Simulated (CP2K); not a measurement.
Predicting one run from its neighbours: the energy against the mesh, ZnSe (R3m, 2 atoms in the cell)

```xyz
2
Lattice="3.9892 0.0000 0.0000 1.9946 3.4548 0.0000 1.9946 1.1516 3.2572" Properties=species:S:1:pos:R:3 pbc="T T T"
Zn     0.0408     0.0236     0.0167
Se     1.9946     1.1516     0.8143
```

Method of the run: LDA (Pade form), GPW, DZVP-MOLOPT-SR-GTH basis, GTH-PADE potentials (GTH_POTENTIALS) (CP2K 2026.2).

Base settings: CUTOFF = 600 Ry; REL_CUTOFF = 50 Ry; SMEAR/METHOD = FERMI_DIRAC; ELECTRONIC_TEMPERATURE = 116.05 K; KPOINTS/SCHEME = MONKHORST-PACK 3 3 3; XC_FUNCTIONAL = PADE; Zn/BASIS_SET = DZVP-MOLOPT-SR-GTH-q12; Zn/POTENTIAL = GTH-PADE-q12; Se/BASIS_SET = DZVP-MOLOPT-SR-GTH-q6; Se/POTENTIAL = GTH-PADE-q6.

The last step of the ladder, which sets the zero, is KPOINTS/SCHEME = MONKHORST-PACK 16 16 16. The even meshes were centred on Γ (GAMMA_CENTERED = T); the odd ones contain Γ anyway, so all meshes here are of one kind.

The starting cell has typed, rounded lattice constants, without a prior relaxation at this level. Its lattice was rescaled by up to half a per cent. One atom was moved a little off its site on purpose. Values carry the incompleteness of an atom-centred basis.

In a gapped crystal the sum over the mesh converges exponentially with the size of the supercell that the mesh stands for: ln(ΔF) = a + b·N.

```
KPOINTS/SCHEME        divisions along the first axis  F less the last step's (meV/atom)  ln of it
--------------------  ------------------------------  ---------------------------------  --------
MONKHORST-PACK 5 5 5                               5                              11.20     2.416
MONKHORST-PACK 6 6 6                               6                                  ?         ?
MONKHORST-PACK 7 7 7                               7                               1.32     0.278
MONKHORST-PACK 8 8 8                               8                               0.52    -0.654
MONKHORST-PACK 9 9 9                               9                               0.22    -1.514
```

Fit the line to the 4 rows given and predict the withheld one.

Means: x̄ = 7.2500, ȳ = 0.13150. Σ(x − x̄)(y − ȳ) = -8.646 and Σ(x − x̄)² = 8.750, so b = -0.9881 and a = ȳ − b·x̄ = 7.2952; each further division cuts the miss by a factor of 2.7. The largest residual of the fitted rows is 0.10. At x = 6 the line gives 1.367, that is 3.92 meV/atom. The run gave 3.66 meV/atom, a miss of 0.26 meV/atom (7 %). The table is a window of a longer ladder. The rows were chosen because the form fits them, the withheld one included, so this shows the method and is no test of the form.

Left out of this page: 7 runs of the series outside the window shown, repeating another row's setting, or not comparable.
